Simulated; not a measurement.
**The (211) (indexed on the two-atom tetragonal cell) surface of TiAl in its 1x1 cell (cut with top plane Al + Ti, bottom plane Al + Ti), outermost plane spacing 1.21 Å in the ideal cut**

These are PBE (plane waves to 420 eV, PAW) values and carry that method's errors.

Slab: 18 atoms, Al9Ti9, 9.7 Å thick at the start (thin: gaps and levels are the slab's own); k 8x7x1, smearing 0.1 eV, dipole-corrected; all atoms relaxed; start symmetry kept, larger cells not searched; no spin, no spin-orbit, no U.

* **surface energy (mean of both faces)**: 1.90 J/m²
* **surface energy before relaxation**: 1.95 J/m²
* **work function of the top face**: 3.91 eV
* **energy released by relaxation**: 0.19 eV
* **cost**: roughly 12 core-minutes
